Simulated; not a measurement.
## TiN: response to strain

The parent structure is TiN in the rock salt structure (space group Fm-3m, No. 225; relaxed with 0.1 eV smearing).

```
TiN
1.0
    0.00000     2.12379     2.12379
    2.12379     0.00000     2.12379
    2.12379     2.12379     0.00000
N Ti
1 1
Cartesian
  0.00000   0.00000   0.00000
  2.12379   2.12379   2.12379
```

Cartesian axes are those of the cell as printed.

Strains are applied to the cell and any free atomic positions relax; under biaxial strain the out-of-plane vector relaxes too; under stress the whole cell relaxes.

Levels (PAW): PBE (420 eV, spin-orbit coupling left out); r2SCAN (500 eV, no spin-orbit coupling).

The base cell above is that of PBE; each level relaxes its own structures.

Notes on the quantities. energy relative to the base: free energy F.

```tsv
case	energy relative to the base, PBE	energy relative to the base, r2SCAN
biaxial strain −4.81 %, plane normal [001], relaxed out of plane	+109 meV/atom	+115 meV/atom
isotropic strain −1.33 %	+14 meV/atom	+15 meV/atom
uniaxial strain ε_zz = +1.11 %	+2.0 meV/atom	+2.1 meV/atom
uniaxial stress, 8 GPa compression along x	+3.2 meV/atom	+3.0 meV/atom
uniaxial stress, 5 GPa tension along x	+1.5 meV/atom	+1.4 meV/atom
```

The two levels differ by at most about 5.8 meV/atom. They put the cases in the same order.

Beyond what the load breaks, stability against distortions was not tested. The final runs are not spin-polarised. An odd electron count without spin: TiN.
